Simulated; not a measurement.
## Response to strain in CdGa2Se4

The parent structure is CdGa2Se4 (space group I-4, No. 82; a = 5.726 Å, c = 10.781 Å). Axes: x, y, z lie along a, b, c of the conventional cell.

Strains are applied to the cell and any free atomic positions relax.

Computed with PBEsol (PAW, spin-orbit coupling left out).

Notes on the quantities. energy relative to the base: free energy F.

```csv
uniaxial strain ε_xx (%),energy relative to the base (meV/atom)
-3,3.9
-2.25,2.2
-1.5,?
-0.75,0.2
0,0.0
```

Question: Fit ΔE = Aε² + Bε³ (ε in %) to the rows shown and predict the withheld row.

Answer: Least squares on the printed values gives A = 0.426 and B = -0.0027 meV/atom (largest residual 0.0 meV/atom); this predicts 1.0 meV/atom, and the run gives 1.0 meV/atom, in agreement.

Stability against distortions was not tested.
